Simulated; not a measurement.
We consider quartz-high SiO₂ (high-temperature phase), described by PBEsol (PAW).

Settings: plane-wave cutoff 520 eV, 12×12×6 k mesh (along the axes of the cell as run), Fermi–Dirac smearing 0.01 eV, scalar-relativistic PAW data made under PBE.

Cell (relaxed at this level):

```
CELL_PARAMETERS angstrom
      5.08145     0.00000     0.00000
     -2.54072     4.40066     0.00000
      0.00000     0.00000     5.55966
ATOMIC_POSITIONS crystal
  Si 0.00000 0.50000 0.66667
  Si 0.50000 0.00000 0.00000
  Si 0.50000 0.50000 0.33333
  O  0.79223 0.58446 0.50000
  O  0.20777 0.79223 0.83333
  O  0.41554 0.20777 0.16667
  O  0.20777 0.41554 0.50000
  O  0.79223 0.20777 0.83333
  O  0.58446 0.79223 0.16667
```

**Question.** Give the computed band gap and smallest direct gap on the k points sampled.

**Answer.** 
- band gap = 5.54 eV (indirect)
- smallest direct gap on the k points sampled = 5.73 eV

Note: symmetry holds this phase in the static calculation, where it need not be a minimum; held by symmetry at 0 K, a high-temperature phase can be a saddle point.

The computed numbers hold no vibrational or temperature effects.

Computing time: about 60 core-seconds (a rough figure).
